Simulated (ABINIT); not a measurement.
```
TiSi
1.0
    6.58907     0.00000     0.00000
    0.00000     3.67460     0.00000
    0.00000     0.00000     5.05240
Ti Si
4 4
Direct
  0.67568   0.25000   0.37178
  0.32432   0.75000   0.62822
  0.82432   0.75000   0.87178
  0.17568   0.25000   0.12822
  0.54393   0.25000   0.85540
  0.45607   0.75000   0.14460
  0.95607   0.75000   0.35540
  0.04393   0.25000   0.64460
```

Level of theory: LDA (PW92), PAW (JTH v2.0 LDA PAW) (plane waves; ABINIT).

The set-up and first iterations of an ABINIT log for TiSi (Pnma, 8 atoms in the cell):

```
 Symmetries : space group Pn m a (# 62); Bravais oP (primitive ortho.)

 -outvars: echo values of preprocessed input variables --------
            acell      1.8897261329E+00  1.8897261329E+00  1.8897261329E+00 Bohr
             ecut      3.00000000E+01 Hartree
           enunit           2
              ixc       -1012
         kptrlatt        3    0    0      0    5    0      0    0    4
          kptrlen      3.47198910E+01
            natom           8
            nband          41
            ngfft          64      36      48
          ngfftdg          90      50      72
             nkpt          18
            nstep          50
             nsym           8
           ntypat           2
           occopt           7
        pawecutdg      6.00000000E+01 Hartree
         pawxcdev           0
            rprim      6.5890740000E+00  0.0000000000E+00  0.0000000000E+00
   [... lines left out ...]
                       5.4393000000E-01  2.5000000000E-01  8.5540000000E-01
                       4.5607000000E-01  7.5000000000E-01  1.4460000000E-01
                       9.5607000000E-01  7.5000000000E-01  3.5540000000E-01
                       4.3930000000E-02  2.5000000000E-01  6.4460000000E-01
            znucl       22.00000   14.00000

== DATASET  1 ==================================================================

 Real(R)+Recip(G) space primitive vectors, cartesian coordinates (Bohr,Bohr^-1):
 R(1)= 12.4515453  0.0000000  0.0000000  G(1)=  0.0803113  0.0000000  0.0000000
 R(2)=  0.0000000  6.9439782  0.0000000  G(2)=  0.0000000  0.1440097  0.0000000
 R(3)=  0.0000000  0.0000000  9.5476580  G(3)=  0.0000000  0.0000000  0.1047377
 Unit cell volume ucvol=  8.2552163E+02 bohr^3
 Angles (23,13,12)=  9.00000000E+01  9.00000000E+01  9.00000000E+01 degrees

 Coarse grid specifications (used for wave-functions):

 getcut: wavevector=  0.0000  0.0000  0.0000  ngfft=  64  36  48
         ecut(hartree)=     30.000   => boxcut(ratio)=   2.03901

 Fine grid specifications (used for densities):

 getcut: wavevector=  0.0000  0.0000  0.0000  ngfft=  90  50  72
         ecut(hartree)=     60.000   => boxcut(ratio)=   2.06500

   7.37073177E+03                                ecore*ucvol(ha*bohr**3)

_setup2: Arith. and geom. avg. npw (full set) are    6477.783    6477.771
--- !BeginCycle
solver: {iscf: 17, nstep: 50, nline: 4, wfoptalg: 10, }
tolerances: {tolvrs: 1.00E-12, }
...

     iter   Etot(hartree)      deltaE(h)  residm     nres2
 ETOT  1  -248.47122147955    -2.485E+02 4.181E+00 3.062E+01
 ETOT  2  -251.23834490567    -2.767E+00 6.337E-02 1.059E+01
 ETOT  3  -251.29545991715    -5.712E-02 1.470E-01 3.994E+01
 ETOT  4  -251.22834807410     6.711E-02 4.852E-02 1.520E+00
 ETOT  5  -251.22970817766    -1.360E-03 1.321E-02 2.210E-01
```

Will this run converge, and how will it end?

The run ended unconverged after 50 iterations. Only the very tight threshold on the density residual was missed (1.950E-11 against 1.000E-12): the total energy had settled, its last change being 5.213E-11 hartree. The log goes on:

```
   [... 41 lines left out ...]
 ETOT 47  -251.23161581058    -1.308E-10 2.429E-06 1.777E-10
 ETOT 48  -251.23161581068    -9.695E-11 8.224E-06 1.211E-10
 ETOT 49  -251.23161581074    -6.790E-11 2.966E-06 2.094E-11
 ETOT 50  -251.23161581080    -5.213E-11 6.560E-06 1.950E-11

 Cartesian components of stress tensor (hartree/bohr^3)
  sigma(1 1)=  3.48898083E-04  sigma(3 2)=  0.00000000E+00
  sigma(2 2)=  3.70338091E-04  sigma(3 1)=  0.00000000E+00
  sigma(3 3)=  3.63627657E-04  sigma(2 1)=  0.00000000E+00
 scprqt:  WARNING -
  nstep=   50 was not enough SCF cycles to converge;
  density residual=  1.950E-11 exceeds tolvrs=  1.000E-12

 ----iterations are completed or convergence reached----

 reduced coordinates (array xred) for    8 atoms
       0.675680000000      0.250000000000      0.371780000000
       0.324320000000      0.750000000000      0.628220000000
       0.824320000000      0.750000000000      0.871780000000
       0.175680000000      0.250000000000      0.128220000000
       0.543930000000      0.250000000000      0.855400000000
       0.456070000000      0.750000000000      0.144600000000
       0.956070000000      0.750000000000      0.355400000000
       0.043930000000      0.250000000000      0.644600000000
 cartesian forces (eV/Angstrom) at end:
    1      0.01349706777766    -0.00000000000000     0.01725519930122
    2     -0.01349706777766    -0.00000000000000    -0.01725519930122
   [... lines left out ...]
 Fermi (or HOMO) energy (hartree) =   0.31788   Average Vxc (hartree)=  -0.41924
 Fermi (or HOMO) energy (eV) =   8.65001   Average Vxc (eV)= -11.40819
   [... lines left out ...]
local_psp           : -1.56869255974250E+02
internal            : -2.51231506012567E+02
'-kT*entropy'       : -1.11455880241738E-04
total_energy        : -2.51231617468448E+02
total_energy_eV     : -6.83635998070261E+03
...

-Cartesian components of stress tensor (GPa)         [Pressure= -1.0620E+01 GPa]
- sigma(1 1)=  1.02649343E+01  sigma(3 2)=  0.00000000E+00
- sigma(2 2)=  1.08957210E+01  sigma(3 1)=  0.00000000E+00
- sigma(3 3)=  1.06982932E+01  sigma(2 1)=  0.00000000E+00

 Calculation completed.
```

The starting cell comes from a database of computed structures (which also holds hypothetical and non-ambient phases and stackings), without a prior relaxation at this level. Its lattice was rescaled by a random factor within 2.5 % of one.

The run was DFT, LDA (PW92), plane waves, PAW (JTH v2.0 LDA PAW). Main settings of its input:

| key | value |
|---|---|
| pseudos | [Ti.LDA_PW-JTH.xml, Si.LDA_PW-JTH.xml] |
| ecut | 30 Ha |
| pawecutdg | 60 Ha |
| pawxcdev | 0 |
| occopt | 7 |
| tsmear | 0.00183747 Ha |
| ngkpt | 3 5 4 |
| nshiftk | 1 |
| shiftk | 0 0 0 |
| potentials | JTH v2.0 LDA PAW |
| nband | 41 |
| kptopt | 1 |
